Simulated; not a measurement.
Cohesive energy of CsCl-type AlIr (cell taken from a computed entry) at several levels of theory

No measured value is used here.

```
level (code)         value (eV/atom)  cell (Å³/atom)
-------------------  ---------------  --------------
LDA                    7.61           13.08
PBE                    6.31           13.71
PBEsol                  ___           13.35
PBE-D3(BJ)             6.89           13.30
r²SCAN                 6.40           13.40
```

**Question.** Fill in the missing entries.

**Answer.** 
- PBEsol, value (eV/atom): 7.03

Free atoms are spin-polarised, in the lowest state found; at levels without +SOC their spin–orbit coupling is left out.  Density-functional levels without +SOC have no spin–orbit coupling, which shifts binding energies of heavy elements. LDA, PBE, PBEsol, PBE-D3(BJ), r²SCAN: the relaxation could not lower the start's symmetry, so the cell can be a saddle point above a distorted one. Each level is taken at its own relaxed cell. Cutoffs differ between the levels. The program's density-functional and Hartree–Fock values are scalar-relativistic unless marked +SOC, with PAW data made under PBE.
